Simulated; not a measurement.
Band gap (eV)

Cell A: SiC (3C, zinc blende, F-43m), 2 atoms in the cell, k-point mesh 14×14×14 on the run's own vectors. Conventional cell: a = 4.3797 Å, b = 4.3797 Å, c = 4.3797 Å, α = 90.00°, β = 90.00°, γ = 90.00°.

Cell B: GaN (wurtzite, P6₃mc), 4 atoms in the cell, k-point mesh 12×12×8 on the run's own vectors. Conventional cell: a = b = 3.218 Å, c = 5.243 Å, α = β = 90.00°, γ = 120.00°.

Cell C: Ga2O3 (C2/m), 10 atoms in the cell, k-point mesh 12×6×12 on the run's own vectors. Conventional cell: a = 12.455 Å, b = 3.083 Å, c = 5.877 Å, α = γ = 90.00°, β = 103.70°.

Cell D: C (diamond, Fd-3m), 2 atoms in the cell, k-point mesh 16×16×16 on the run's own vectors. Conventional cell: a = b = c = 3.572 Å, α = β = γ = 90.00°.

All numbers come from an electronic-structure code, plane waves with PAW, the program's default PAW set, cutoff 420 eV, 500 eV for r2SCAN. The structures are at rest with PBE; other levels are single points on them. Neutral cells; Fermi-Dirac smearing of at most 0.05 eV in the solids, energies taken to zero width. The lattices are those relaxed with PBE, so at other levels the solids can be strained, which adds to the spread. Cells are local rest points, mostly with their start's symmetry. Spin-orbit coupling is left out. A dispersion term ran beside these levels; it doesn't touch the electrons. Gaps are highest filled to lowest empty Kohn-Sham level on the run's k-point mesh, states of defects and surfaces included; edges off the mesh make the true gap smaller, and under 0.08 eV counts as none.

```json
[
 {"cell": "A", "PBE": "1.37 (indirect)", "r2SCAN": "1.72 (indirect)"},
 {"cell": "B", "PBE": "1.71 (direct)", "r2SCAN": "…"},
 {"cell": "C", "PBE": "2.01 (indirect)", "r2SCAN": "…"},
 {"cell": "D", "PBE": "4.13 (indirect)", "r2SCAN": "…"}
]
```

**Question.** What belongs in the gaps?

**Answer.** 
- B, r2SCAN: 2.12 (direct)
- C, r2SCAN: 2.65 (indirect)
- D, r2SCAN: 4.34 (indirect)
